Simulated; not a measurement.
GaP, response to strain

The parent structure is GaP in the zinc blende structure (space group F-43m, No. 216; a = 5.4386 Å). Axes: x, y, z lie along the cube axes.

Strains are applied to the cell and any free atomic positions relax; under biaxial strain the out-of-plane vector relaxes too.

The values are results of an electronic-structure code, PBEsol, PAW, cutoff 420 eV, scalar-relativistic without spin-orbit coupling, not measurements.

Candidates:
(a) biaxial strain +3.00 %, plane normal [001], relaxed out of plane
(b) biaxial strain −2.00 %, plane normal [001], relaxed out of plane
(c) biaxial strain +1.00 %, plane normal [001], relaxed out of plane
(d) biaxial strain −0.50 %, plane normal [001], relaxed out of plane
(e) biaxial strain +1.50 %, plane normal [001], relaxed out of plane

Notes on the quantities. energy relative to the base: free energy F.

Question: Order them by energy relative to the base, lowest first.

Answer: (d) biaxial strain −0.50 %, plane normal [001], relaxed out of plane (+0.4 meV/atom), (c) biaxial strain +1.00 %, plane normal [001], relaxed out of plane (+1.7 meV/atom), (e) biaxial strain +1.50 %, plane normal [001], relaxed out of plane (+3.9 meV/atom), (b) biaxial strain −2.00 %, plane normal [001], relaxed out of plane (+7.4 meV/atom), (a) biaxial strain +3.00 %, plane normal [001], relaxed out of plane (+15 meV/atom)

Whether these cells are dynamically stable was not tested.
